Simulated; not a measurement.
## Cl interstitial (fcc Pd host)

Level of theory: PBE, PAW (plane waves to 420 eV). Details: 32-site cell; 6×6×6 shifted k-points; start: void with 6Pd nearest; not converged in cell size; the relaxation kept the symmetry of the starting site.

Neighbours after relaxation, in Å: of the Cl atom: Pd 2.23, Pd 2.23, Pd 2.23, Pd 2.23, Pd 2.23, Pd 2.23.

Formation energies E_f are those of the neutral cell. Chemical conditions: host crystal and elements as references (Δμ(Cl) = 0.00 eV; Cl taken from its element, since no compound that bounds it was computed at this level; only phases computed here count, gases as isolated molecules at 0 K). Reference phases: Cl: Cl2 molecule in a box.

The name describes the start; the neighbours show where the atoms ended.

```json
[
 {"charge": "0", "moment (μB)": "not spin-polarised", "point group": "Oh", "largest move off a lattice site (Å)": "0.26", "E_f, host crystal and elements as references (eV)": "3.41"}
]
```

Point groups are those of the whole cell at tolerances of 0.03 and 0.1 Å ("near" where only the looser one holds); none is given for unsettled states.

Only the start in the octahedral void is shown here, so a lower site or an off-centre position isn't ruled out.
